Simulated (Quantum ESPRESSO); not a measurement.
Input and output of a self-consistent single point for Y5BiPd2 (I4/mcm, 16 atoms in the cell) (Quantum ESPRESSO).

Computed with PBEsol, PseudoDojo standard norm-conserving (PBESOL) pseudopotentials (plane waves; Quantum ESPRESSO 7.5).

```
Y5BiPd2
1.0
   -3.91717     3.91717     6.87224
    3.91717    -3.91717     6.87224
    3.91717     3.91717    -6.87224
Y Bi Pd
10 2 4
Direct
  0.00000   0.00000   0.00000
  0.50000   0.50000   0.00000
  0.79462   0.29462   0.80860
  0.20538   0.70538   0.19140
  0.29462   0.48602   0.50000
  0.70538   0.51398   0.50000
  0.48602   0.98602   0.19140
  0.51398   0.01398   0.80860
  0.98602   0.79462   0.50000
  0.01398   0.20538   0.50000
  0.25000   0.25000   0.00000
  0.75000   0.75000   0.00000
  0.13762   0.63762   0.77524
  0.86238   0.36238   0.22476
  0.63762   0.86238   0.50000
  0.36238   0.13762   0.50000
```

Reference input (self-consistent single point, DFT, PBEsol, plane waves, PseudoDojo standard norm-conserving (PBESOL) pseudopotentials): ecutwfc = 85 Ry; occupations = smearing; smearing = marzari-vanderbilt; degauss = 0.0036749 Ry; potentials = {Y: Y.upf, Bi: Bi.upf, Pd: Pd.upf}; K_POINTS = automatic 3 3 3 0 0 0; conv_thr = 1e-09 Ry; mixing_beta = 0.4. This run's input differs from it in these lines:

```diff
@@ -13,5 +13,3 @@
    ecutwfc = 85
-   occupations = 'smearing'
-   smearing = 'marzari-vanderbilt'
-   degauss = 0.0036749
+   occupations = 'tetrahedra_opt'
 /
```

Output (repeated stretches shortened):

```
     Self-consistent Calculation

     iteration #  1     ecut=    85.00 Ry     beta= 0.40

     total energy              =   -2216.28613612 Ry
     estimated scf accuracy    <      11.47062133 Ry

     iteration #  2     ecut=    85.00 Ry     beta= 0.40

     total energy              =   -2220.77275441 Ry
     estimated scf accuracy    <      19.29620766 Ry

     iteration #  3     ecut=    85.00 Ry     beta= 0.40

     total energy              =   -2222.03684657 Ry
     estimated scf accuracy    <       2.28618641 Ry

   [... 10 blocks of this kind left out ...]

     iteration # 14     ecut=    85.00 Ry     beta= 0.40

     total energy              =   -2222.09069917 Ry
     estimated scf accuracy    <       0.00000001 Ry

     iteration # 15     ecut=    85.00 Ry     beta= 0.40
     End of self-consistent calculation

     the Fermi energy is    12.1953 ev

!    total energy              =   -2222.09069917 Ry
     estimated scf accuracy    <          2.8E-10 Ry

     convergence has been achieved in  15 iterations

     Forces acting on atoms (cartesian axes, Ry/au):

     atom    1 type  1   force =    -0.00000000   -0.00000000    0.00000000
     atom    2 type  1   force =     0.00000000   -0.00000000    0.00000000
     atom    3 type  1   force =     0.00058069    0.00058069   -0.00408991
     atom    4 type  1   force =    -0.00058069   -0.00058069    0.00408991
     atom    5 type  1   force =    -0.00058069    0.00058069   -0.00408991
     atom    6 type  1   force =     0.00058069   -0.00058069    0.00408991
     atom    7 type  1   force =    -0.00058069   -0.00058069   -0.00408991
   [... lines left out ...]

     Total force =     0.014791     Total SCF correction =     0.000017

          total   stress  (Ry/bohr**3)                   (kbar)     P=      -27.25
  -0.00018954   0.00000000   0.00000000          -27.88        0.00        0.00
   0.00000000  -0.00018954   0.00000000            0.00      -27.88        0.00
   0.00000000   0.00000000  -0.00017656            0.00        0.00      -25.97

   JOB DONE.
```

The run converged in 15 iterations. Against the reference run the free energy goes up by 1.7 meV/atom, the pressure moves little (-2.71 to -2.72 GPa) and the largest force goes from 0.107 to 0.115 eV/Å. Both runs use a coarse 3×3×3 mesh, on which such shifts needn't be converged, and Quantum ESPRESSO warns that forces and stresses with tetrahedra are not recommended.

The starting cell comes from a database of computed structures (which also holds hypothetical and non-ambient phases and stackings), without a prior relaxation at this level. Spin polarisation is off.

Cost on one core of a shared machine: roughly 20 min.
